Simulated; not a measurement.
Reference: MoS$_{2}$ (R3m), PBEsol+D3BJ, rigid bands (plane waves, PAW, scalar-relativistic); axes and stresses refer to this cell.

```xyz
3
Lattice="1.5579 0.8994 5.7855 -1.5579 0.8994 5.7855 0.0000 -1.7989 5.7855" Properties=species:S:1:pos:R:3 pbc="T T T"
Mo     0.0000     0.0000    17.3520
S      0.0000     0.0000     7.3415
S      0.0000     0.0000     4.2229
```

The Seebeck coefficient, p-type 1e19 cm⁻³ is 241 μV/K, the electron mass along x comes out as 0.66 mₑ and the electron mass along z comes out as 0.44 mₑ.

Problem. Change: functional r2SCAN on the same cell. What happens to Seebeck coefficient, p-type 1e19 cm⁻³, electron mass along x, electron mass along z?

Solution. Seebeck coefficient, p-type 1e19 cm⁻³ moves little, to 235 μV/K; electron mass along x moves little, to 0.68 mₑ; electron mass along z moves little, to 0.45 mₑ.

Masses are for dilute carriers at 300 K, harmonic means over directions unless an axis is named. Seebeck coefficients are for the stated density at 300 K, with one relaxation time for all states and whether or not that doping can be reached. Spin-orbit coupling is left out.

MoS2 (R3m) is not the form stable at room temperature and pressure; it is a metastable, high-pressure, high- or low-temperature or hypothetical form. PBEsol with a dispersion correction tends to overbind, so the cell can be several per cent short, in bad cases over ten, which usually narrows a gap: MoS2 (R3m).
